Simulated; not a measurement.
## Equilibrium lattice constant a of cubic perovskite LaAlO3 (cubic high-temperature phase) at several levels of theory

No measured value is used here.

Put these levels in order of the equilibrium lattice constant a that they give for cubic perovskite LaAlO3 (cubic high-temperature phase), smallest first: HSE06, LDA, r²SCAN+SOC.

LDA (3.738 Å), HSE06 (3.776 Å), r²SCAN+SOC (3.787 Å)

r²SCAN+SOC, HSE06, LDA: the relaxation could not lower the start's symmetry, so the cell can be a saddle point above a distorted one. Cutoffs and k meshes differ between the levels. The program's density-functional and Hartree–Fock values are scalar-relativistic unless marked +SOC, with PAW data made under PBE.
